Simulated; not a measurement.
# Short convergence ladders for CrMoF6 (P1, 8 atoms in the cell)

```
CrMoF6
1.0
    5.59822     0.00000     0.00000
   -0.02301     5.59852     0.00000
   -2.67346    -2.69517     4.13752
Cr Mo F
1 1 6
Direct
  0.00579   0.00582   0.01209
  0.50000   0.50000   0.00000
  0.33981   0.25813   0.53493
  0.66019   0.74187   0.46507
  0.82229   0.73754   0.06130
  0.17771   0.26246   0.93870
  0.74627   0.25457   0.07652
  0.25373   0.74543   0.92348
```
Moments meant for the start (each program seeds them in its own way; μB, in the order of the atoms Cr Mo F F F F F F): 3.0 2.0 0.0 0.0 0.0 0.0 0.0 0.0.

Base method: PBEsol+U, default PAW files made with PBE (plane waves).

Base settings: basis.ecutwfc = 420 eV; kpoints.mp_grid.grid = 3 3 3; hamiltonian.xc = pbesol; hamiltonian.pseudopotentials = {kind: paw} (the program's default PAW files); hamiltonian.hubbard.sites = [{species: Cr, l: d, u_eff: 3.7}, {species: Mo, l: d, u_eff: 4.38}] eV; hamiltonian.hubbard.projectors = ortho-atomic; magnetization.spin_polarized = true; scf.occupations.method = fermi_dirac; scf.occupations.width = 0.02 eV.

The count of work is k-points × plane waves × bands × iterations; it is no time. Core times come from one kind of shared machine, to one figure; runs under 30 s give none.

**The k-point mesh**

The second cell is the first with its lattice scaled by 0.98.

Only quantities that move along the ladder and can be compared are tabulated.

These are the values that this program gave, and no reference: magnets with a U can end in a higher state.

```csv
kpoints.mp_grid.grid,free energy less the last step's (meV/atom),energy of the compressed cell less the first (meV/atom),pressure (GPa),largest difference of a force vector from the last step's (eV/Å),count of work / last
1 1 2,41.91,0.89,-2.90,0.219,0.15
2 2 2,1.63,-3.25,-3.49,0.089,0.71
2 3 3,-0.15,-3.48,-3.53,0.004,0.70
3 3 3,0.00,-3.49,-3.53,0.000,1.0
```

Coarsest kpoints.mp_grid.grid that holds the energy of the compressed cell less the first within 0.5 meV/atom of the last step, with all finer ones: 2 2 2; the step before is off by 4.4 meV/atom.

Coarsest kpoints.mp_grid.grid that holds the free energy within 5 meV/atom of the last step, with all finer ones: 2 2 2; the step before is off by 42 meV/atom.

Coarsest kpoints.mp_grid.grid that holds the pressure within 0.5 GPa of the last step, with all finer ones: 2 2 2; the step before is off by 0.63 GPa.

The energy difference between the two cells stays within 1 meV/atom of the last step's from 2 2 2 on, the total only from 2 3 3 on: much of the error is common to both cells and cancels.

**Shifted k-point meshes**

In this ladder: kpoints.mp_grid.shift = 0.5 0.5 0.5.

Shifted meshes do not hold Γ, so a gap read on them misses any band edge there.

Only quantities that move along the ladder and can be compared are tabulated.

These are the values that this program gave, and no reference: magnets with a U can end in a higher state.

```tsv
kpoints.mp_grid.grid	free energy less the last step's (meV/atom)	pressure (GPa)	largest difference of a force vector from the last step's (eV/Å)	gap on the mesh (eV)	count of work / last	core time / last (rough)
1 1 2	-16.68	-3.80	0.326	1.024	0.074	0.1
2 2 3	-0.05	-3.54	0.037	0.867	0.32	0.4
2 3 3	0.01	-3.53	0.009	0.814	0.49	0.6
3 3 4	0.00	-3.52	0.000	0.728	1.0	1
```

Coarsest kpoints.mp_grid.grid that holds the pressure within 0.05 GPa of the last step, with all finer ones: 2 2 3, at 0.32 of the last step's count of work and about 0.4 of the last step's time; the step before is off by 0.28 GPa.

Coarsest kpoints.mp_grid.grid that holds the free energy within 2 meV/atom of the last step, with all finer ones: 2 2 3, at 0.32 of the last step's count of work and about 0.4 of the last step's time; the step before is off by 17 meV/atom.

On the base run: the starting cell comes from a database of computed structures (which also holds hypothetical and non-ambient phases and stackings), without a prior relaxation at this level. Its lattice was rescaled by up to half a per cent. One atom was moved a little off its site on purpose. The magnetic order is the one reached from the typed start; others were not searched systematically. With U or open f shells several self-consistent states can exist. In the base run, with a pressure of about -4 GPa the cell is away from its equilibrium volume at this level. The program's pressure includes its estimate of the finite-basis (Pulay) stress.

Keys are those of the program.
